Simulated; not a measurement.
A structure of (Ni,Pt)Ge alloy cell Ni7PtGe8 (MnP type start) off equilibrium:

```xyz
16
Lattice="-5.3641 3.5771 0.0024 5.3641 3.5771 -0.0024 0.0027 -3.5771 -5.8996" Properties=species:S:1:pos:R:3 pbc="T T T"
Ge    -1.0521     2.6828    -2.4401
Ge     4.3497     2.6828    -2.3084
Ge    -4.3503     0.9863    -3.4447
Ge     1.0137     0.8022    -3.4471
Ge    -1.5946     0.9830    -5.4120
Ge     3.7695     0.8055    -5.4145
Ge    -3.8091     2.6828    -0.6098
Ge     1.6533     2.6828    -0.5321
Ni    -2.6355     0.9332    -1.7825
Ni     2.7286     0.8553    -1.7849
Ni    -2.7241     2.6828    -4.0843
Pt     2.6363     2.6828    -4.1107
Ni    -0.0382     2.6828    -4.7330
Ni    -0.0407    -0.8943    -4.7891
Ni     0.0573     4.4013    -1.1517
Ni     0.0573     0.9643    -1.1517
```

Calculation: PBE (plane waves to 420 eV, PAW). Scalar-relativistic, without spin–orbit coupling; the runs are not spin-polarised. Its k-point mesh 6×6×6, Fermi–Dirac width 0.05 eV.

### Question
What forces act on the atoms (eV/Å, in the order given), and what is the pressure?

### Answer
```
atom      Fx      Fy      Fz
----  ------  ------  ------
Ge1    0.185   0.000   0.070
Ge2   -0.017   0.000  -0.180
Ge3   -0.197  -0.336  -0.021
Ge4   -0.197   0.336  -0.021
Ge5   -0.305  -0.319   0.081
Ge6   -0.305   0.319   0.081
Ge7    0.337   0.000   0.228
Ge8    0.221   0.000   0.060
Ni9   -0.134  -0.175  -0.081
Ni10  -0.134   0.175  -0.081
Ni11   0.178   0.000  -0.082
Pt12   0.274   0.000   0.087
Ni13   0.157   0.000   0.063
Ni14   0.150   0.000  -0.040
Ni15  -0.106   0.131  -0.082
Ni16  -0.106  -0.131  -0.082
```

Pressure: 0.43 GPa.
